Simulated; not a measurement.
TaS2 under a change: 1 layer

Consider TaS2 in the CdI2 type structure (space group P-3m1, No. 164; a = 3.2747 Å, c = 5.5877 Å; layered, stacked along the Cartesian z axis).

One thing is altered: a free-standing slab of 1 layer (3 atoms, 3 a layer) is cut normal to the stacking axis, with 15 Å of vacuum and the in-plane cell relaxed.

All numbers come from PBEsol-D3(BJ) (PAW, no spin-orbit coupling). Settings: 16×16×1 k-points, 0.05 eV Fermi–Dirac smearing, for the changed cell.

```csv
quantity,base,changed,shift
layer's space group (with vacuum),–,P-3m1 (No. 164),–
shortest interatomic distance,2.445 Å,2.451 Å,+0.006 Å
band gap,zero,zero,–
excess energy per area of both faces (slab less bulk energy over the cell's area: twice a surface energy) (uncertain by up to 0.05 J/m²),–,0.95 J/m²,–
thickness between the outermost nuclei,–,3.08 Å,–
in-plane lattice parameter a,3.275 Å,3.300 Å,+0.0257 Å
```

Final structure:

```xyz
3
Lattice="3.3003 0.0000 0.0000 1.6502 2.8582 0.0000 0.0000 0.0000 18.1006" Properties=species:S:1:pos:R:3 pbc="T T T"
S      3.3003     1.9054     7.5081
Ta     0.0000     0.0000     9.0503
S      1.6502     0.9527    10.5925
```

Slab and bulk use different k-meshes, which limits the precision of the excess energy. Both cells are the undistorted structure with one Ta atom. Real TaS2 of this type is distorted by a charge-density wave already at room temperature, which needs a larger cell and can open a gap, so the zero gaps hold for the undistorted structure only. All final runs are without spin polarisation. An odd electron count without spin: TaS2.
